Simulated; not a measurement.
System: cubic perovskite CsCdF₃. Method: PBE-D4 (plane waves, PAW).

Run with plane-wave cutoff 520 eV, scalar-relativistic PAW data made under PBE.

Computed at the level's own relaxed cell.

Q: Predict the equilibrium volume per atom and equilibrium lattice constant a.

A: 
- equilibrium volume per atom = 18.55 Å³/atom
- equilibrium lattice constant a = 4.526 Å

Note: the relaxation could not lower the start's symmetry, so the cell can be a saddle point above a distorted one.

Spin–orbit coupling is not included.

The program is a quantum-chemistry and plane-wave code.
